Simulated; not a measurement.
## High-frequency dielectric constant of wurtzite BN (high-pressure phase) at several levels of theory

No measured value is used here.

```csv
level (code),value,cell (Å³/atom)
LDA,4.58,5.76
PBE,4.62,5.97
PBEsol,4.64,5.88
r²SCAN,4.46,5.90
```

For crystals that are not cubic the mean over three axes is given.  Each level is taken at its own relaxed cell. Cutoffs and k meshes differ between the levels. The program's density-functional and Hartree–Fock values are scalar-relativistic unless marked +SOC, with PAW data made under PBE.

The program is a code for electronic structure.
